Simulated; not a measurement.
K_Cl in KCl (Fm-3m) (start: the Cl site; 64-site cell, 2×2×2 shifted sampling). Level of theory: PBE, PAW (plane waves to 420 eV). Total energies of the localised charge states, counted from that of charge +2, and their image corrections (point charge with alignment); the host's valence-band maximum lies at 0.593 eV on the cells' energy zero and its gap is 5.05 eV.

```tsv
charge	moment (μB)	E − E(first) (eV)	correction (eV)
+2	not spin-polarised	0.000	1.115
+1	1.0	4.563	0.298
```

**Question.** Derive the transition levels above the valence-band maximum and say which of them are thermodynamic.

**Answer.** A level is the Fermi energy at which two charges have equal formation energy: ε(q/q′) = [E(q′) + corr(q′) − E(q) − corr(q)] / (q − q′) − E_VBM.
ε(+2/+1) = [(4.563 + 0.298) − (0.000 + 1.115)] / 1 − 0.593 = 3.15 eV
Thermodynamic levels at least 0.1 eV inside the gap: (+2/+1) at 3.15 eV. Corrections reach 1.11 eV, so the outer levels may be off by several tenths of an eV. Charges with a result: +2, +1, 0, −1. Others weren't obtained, and one of them could lie lower, also by skipping a charge. Charge 0 was not counted among the localised states, so no (+1/0) level is derived, though one in the gap is not ruled out. At charge −1 the carrier sat in host band states, shallow at most. The geometries come from one start. Flagged in the runs: a doubtful potential alignment.
